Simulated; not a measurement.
System: LaI₃ (Cmcm, No. 63; cell taken from a computed entry). Method: r²SCAN-D4 (plane waves, PAW).

Numerical settings: plane-wave cutoff 500 eV, 10×10×4 k mesh (along the axes of the cell as run), gaussian smearing 0.02 eV, scalar-relativistic PAW data made under PBE.

Cell (relaxed at this level):

```yaml
crystal:
  lattice:
    - [2.22104, -7.11726, 0.00000]
    - [2.22104, 7.11726, 0.00000]
    - [0.00000, 0.00000, 10.11793]
  atoms:
    - { symbol: La, position: [0.25739, 0.74261, 0.25000] }
    - { symbol: La, position: [0.74261, 0.25739, 0.75000] }
    - { symbol: I, position: [0.64568, 0.35432, 0.43468] }
    - { symbol: I, position: [0.35432, 0.64568, 0.56532] }
    - { symbol: I, position: [0.35432, 0.64568, 0.93468] }
    - { symbol: I, position: [0.64568, 0.35432, 0.06532] }
    - { symbol: I, position: [0.08143, 0.91857, 0.75000] }
    - { symbol: I, position: [0.91857, 0.08143, 0.25000] }
```

**Question.** What does this level give for the band gap?

**Answer.** 
band gap: 2.26 eV (on the SCF k mesh)

Note: the relaxation could not lower the start's symmetry, so the cell can be a saddle point above a distorted one.

Spin–orbit coupling is not included; with these elements it can move the gap by several tenths of an eV or more.

Computed values are for the static lattice.
